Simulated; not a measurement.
Consider a periodic stack without vacuum, tetragonal MoSi2 (1 1 0) on Si0.75Ge0.25, ordered (0 0 1), Al on 3 of 6 substrate sites at each interface (film strained to the substrate, started from cuts of the bulks and a machine-learned relaxation; slabs Ge12Si48Al6 and Mo20Si40, which can lie off the formulas): substrate slab Ge12Si48Al6, film Mo20Si40, surface cells [[-1, 2], [-1, -1]] and [[1, 3], [-2, -1]], film strained by -0.6 and +3.2 %, outermost planes GeSi/GeSi and MoSi/MoSi as cut, which need not be the usual terminations and can put a slab off its formula. Its start:

```
CELL_PARAMETERS angstrom
     12.37130     0.00000    -0.00140
     -2.47404     7.42295     0.02323
      1.44054    -1.15671    24.83738
ATOMIC_POSITIONS crystal
  Ge 0.31750 0.71689 0.15373
  Ge 0.65181 0.38067 0.14823
  Ge 0.98667 0.04820 0.14905
  Si 0.32110 0.21528 0.15298
  Si 0.65061 0.87990 0.14887
  Si 0.98816 0.54914 0.15104
  Al 0.42948 0.50803 0.04256
  Al 0.85477 0.21882 0.03875
  Al 0.16968 0.88211 0.03753
  Si 0.21012 0.39977 0.04365
  Si 0.47027 0.02036 0.03985
  Si 0.82805 0.69620 0.03774
  Si 0.48461 0.28346 0.09320
  Si 0.81957 0.94790 0.09259
  Si 0.15756 0.62547 0.09536
  Si 0.16589 0.14421 0.09627
  Si 0.48713 0.79855 0.09555
  Si 0.82978 0.47243 0.09577
  Ge 0.29748 0.73830 0.37479
  Ge 0.63242 0.40376 0.37505
  Ge 0.96343 0.07339 0.37446
  Si 0.29784 0.23865 0.37520
  Si 0.63107 0.91005 0.37486
  Si 0.96314 0.57264 0.37492
  Si 0.31228 0.46815 0.20867
  Si 0.64480 0.13427 0.20489
  Si 0.97886 0.80206 0.20628
  Si 0.31579 0.97769 0.20890
  Si 0.64778 0.64126 0.20501
  Si 0.98224 0.30644 0.20613
  Ge 0.47694 0.56016 0.26352
  Ge 0.80825 0.22684 0.26167
  Ge 0.14068 0.89365 0.26377
  Si 0.14067 0.39183 0.26317
  Si 0.47659 0.06155 0.26314
  Si 0.80738 0.72679 0.26154
  Si 0.46813 0.31196 0.31951
  Si 0.79943 0.97879 0.31807
  Si 0.13262 0.64376 0.31915
  Si 0.13841 0.15519 0.31939
  Si 0.47238 0.82243 0.31893
  Si 0.80520 0.48888 0.31784
  Al 0.27049 0.67463 0.59923
  Al 0.61071 0.54034 0.59715
  Al 0.94092 0.01507 0.59674
  Si 0.27524 0.33722 0.59650
  Si 0.60526 0.88327 0.59644
  Si 0.93984 0.67820 0.59681
  Si 0.28414 0.48929 0.43099
  Si 0.62246 0.15994 0.43423
  Si 0.96010 0.82959 0.43047
  Si 0.29819 0.00157 0.43114
  Si 0.62860 0.66829 0.42854
  Si 0.95416 0.33095 0.43176
  Ge 0.45334 0.58194 0.48331
  Ge 0.78453 0.25565 0.49178
  Ge 0.12624 0.92451 0.48712
  Si 0.11158 0.41937 0.48747
  Si 0.45249 0.08479 0.49046
  Si 0.78794 0.75697 0.48375
  Si 0.44324 0.34528 0.54364
  Si 0.77496 0.99572 0.54381
  Si 0.10653 0.67516 0.54379
  Si 0.11813 0.18821 0.54389
  Si 0.44563 0.83485 0.54386
  Si 0.78408 0.53125 0.54301
  Mo 0.38487 0.44913 0.68401
  Mo 0.78105 0.64521 0.68109
  Mo 0.18463 0.84625 0.68486
  Mo 0.58246 0.04390 0.68624
  Mo 0.98092 0.23862 0.68595
  Mo 0.17958 0.35517 0.76822
  Mo 0.57721 0.55638 0.77076
  Mo 0.97231 0.74922 0.77117
  Mo 0.37210 0.95516 0.77490
  Mo 0.77582 0.15347 0.76968
  Mo 0.95242 0.26001 0.86587
  Mo 0.35288 0.46066 0.86615
  Mo 0.75641 0.66222 0.86533
  Mo 0.15566 0.86196 0.86383
  Mo 0.55019 0.06028 0.86733
  Mo 0.74710 0.17739 0.94913
  Mo 0.14654 0.37063 0.94858
  Mo 0.54823 0.57859 0.94997
  Mo 0.95213 0.77337 0.95330
  Mo 0.34534 0.97110 0.95878
  Si 0.38376 0.10849 0.68604
  Si 0.78414 0.31044 0.68124
  Si 0.16831 0.50513 0.68160
  Si 0.57979 0.71087 0.68171
  Si 0.98844 0.90789 0.68383
  Si 0.57834 0.36905 0.68115
  Si 0.97655 0.56654 0.67814
  Si 0.38351 0.78174 0.68546
  Si 0.78362 0.98237 0.67822
  Si 0.18913 0.18025 0.67474
  Si 0.17453 0.02144 0.77322
  Si 0.57833 0.22306 0.77657
  Si 0.97654 0.41996 0.77540
  Si 0.37375 0.62197 0.77461
  Si 0.77518 0.82006 0.77138
  Si 0.37705 0.29121 0.77294
  Si 0.77358 0.48844 0.77004
  Si 0.17341 0.68947 0.77285
  Si 0.57679 0.89266 0.77639
  Si 0.97935 0.09179 0.77524
  Si 0.95059 0.92299 0.86334
  Si 0.35378 0.12549 0.86799
  Si 0.75518 0.32788 0.86042
  Si 0.15513 0.52594 0.85915
  Si 0.55048 0.72560 0.86110
  Si 0.15441 0.19348 0.85907
  Si 0.55143 0.39564 0.86181
  Si 0.95127 0.59343 0.86373
  Si 0.35333 0.79620 0.86785
  Si 0.75545 0.99554 0.86116
  Si 0.74454 0.84394 0.95436
  Si 0.14578 0.03888 0.95367
  Si 0.55369 0.24962 0.95622
  Si 0.94831 0.43543 0.95767
  Si 0.34813 0.63779 0.95830
  Si 0.95178 0.10696 0.95618
  Si 0.34752 0.30609 0.95644
  Si 0.74406 0.51639 0.95931
  Si 0.14638 0.69922 0.95081
  Si 0.55212 0.91929 0.95985
```

The start was prepared with a machine-learned potential, and the result is one local minimum, with the in-plane cell held and forces under 0.04 eV/Å; the film can end far from its bulk form.

Calculation: PBE (plane waves to 420 eV, PAW). No spin–orbit coupling; the runs are not spin-polarised; PBE gaps are too small against experiment. Its k-point mesh 2×4×1, Fermi–Dirac width 0.05 eV.

**Question.** Predict the relaxed interface.

**Answer.** 
```
Item                                                                                                                                                                                   Value
--------------------------------------------------------------------------------  ----------------------------------------------------------------------------------------------------------
interface area                                                                                                                                                                       91.8 Å²
period                                                                                                                                                                               24.59 Å
heights between the nearest atoms of the two slabs at the two interfaces                                                                                                     1.91 and 2.01 Å
Al–Si contacts across the interfaces within 1.22 times the sum of covalent radii                                                                                             12, mean 2.65 Å
Mo–Si contacts across the interfaces within 1.22 times the sum of covalent radii                                                                                              9, mean 2.74 Å
Si–Si contacts across the interfaces within 1.22 times the sum of covalent radii                                                                                              8, mean 2.60 Å
Al–Mo contacts across the interfaces within 1.22 times the sum of covalent radii                                                                                              7, mean 2.77 Å
estimate of the barrier                                                           withheld, since the Fermi level falls at or inside a band of the host, which a slab this thin can't settle
slope of the mean potential energy in the substrate                                                                                                                           -2.1 MV/cm × e
```
